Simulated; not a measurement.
Terminations of the (111)A surface of zinc-blende GaSb (Ga plane on top), measured from the surface '2x2 with 3 H on 4 top atoms'. Atoms come from or go to: Cl: ½ Cl2(g), H: ½ H2(g), In: tetragonal indium, Mg: hcp Mg, N: ½ N2(g), Sb: rhombohedral Sb. ΔE is the energy of forming the row's surface from that one (negative: more stable at these reservoirs); the vacuum level's shift is aligned on the shared bottom. No zero-point or thermal terms. These are constructed structures in small cells; real faces may alloy, dewet or reconstruct in larger ones, and not all known structures of the face are among them. Slabs of about 15 Å with all that they carry, Fermi-Dirac smearing of 0.025 eV. Bottom of the slabs: H caps. Relaxed from the named starts with such symmetry as they have, on meshes of like density; energies extrapolated to zero smearing; no spin-orbit coupling, no U. Spin-polarised runs, if any, are marked in brackets, and their order is one that fits the cell; the others ran without spin. A dash marks a value that is undefined for that row (no clear gap, or no work function of a gapped slab) or was not read reliably on its mesh.

Level of theory: PBE (plane waves to 420 eV, PAW).

```json
[
 {"surface": "2x2 cell from a buckled start [spin start, no net moment]", "atoms added per 1x1": "-0.75 H", "ΔE per 1x1 (eV)": "0.26", "slab gap (eV)": "–", "shift of the vacuum level (eV)": "-1.18", "work function (eV)": "–"},
 {"surface": "2x2 with 3 H on 4 top atoms", "atoms added per 1x1": "none", "ΔE per 1x1 (eV)": "0.00", "slab gap (eV)": "0.34", "shift of the vacuum level (eV)": "0.00", "work function (eV)": "–"},
 {"surface": "2x2 Mg adatom at H3 [spin start, no net moment]", "atoms added per 1x1": "-0.75 H, +0.25 Mg", "ΔE per 1x1 (eV)": "0.38", "slab gap (eV)": "–", "shift of the vacuum level (eV)": "-0.87", "work function (eV)": "4.08"},
 {"surface": "2x2 Mg adatom at T4 (3 Ga–Mg bonds formed) [spin start, no net moment]", "atoms added per 1x1": "-0.75 H, +0.25 Mg", "ΔE per 1x1 (eV)": "0.41", "slab gap (eV)": "–", "shift of the vacuum level (eV)": "-0.91", "work function (eV)": "4.01"},
 {"surface": "2x2 In adatom at H3", "atoms added per 1x1": "-0.75 H, +0.25 In", "ΔE per 1x1 (eV)": "(withheld)", "slab gap (eV)": "–", "shift of the vacuum level (eV)": "-0.87", "work function (eV)": "–"},
 {"surface": "Sb trimer, 2x2", "atoms added per 1x1": "-0.75 H, +0.75 Sb", "ΔE per 1x1 (eV)": "-0.04", "slab gap (eV)": "0.24", "shift of the vacuum level (eV)": "-0.06", "work function (eV)": "–"},
 {"surface": "Cl on every top atom [spin start, no net moment]", "atoms added per 1x1": "+1 Cl, -0.75 H", "ΔE per 1x1 (eV)": "(withheld)", "slab gap (eV)": "–", "shift of the vacuum level (eV)": "1.93", "work function (eV)": "6.93"},
 {"surface": "NH2 on every top atom [spin start, no net moment]", "atoms added per 1x1": "+1.25 H, +1 N", "ΔE per 1x1 (eV)": "-0.84", "slab gap (eV)": "–", "shift of the vacuum level (eV)": "-0.08", "work function (eV)": "–"},
 {"surface": "H on every top atom [spin start, no net moment]", "atoms added per 1x1": "+0.25 H", "ΔE per 1x1 (eV)": "(withheld)", "slab gap (eV)": "–", "shift of the vacuum level (eV)": "0.54", "work function (eV)": "5.61"}
]
```

Problem. Some entries are withheld; supply them.

Solution. 
- 2x2 In adatom at H3, ΔE per 1x1 (eV): 0.29
- Cl on every top atom [spin start, no net moment], ΔE per 1x1 (eV): -1.69
- H on every top atom [spin start, no net moment], ΔE per 1x1 (eV): 0.05
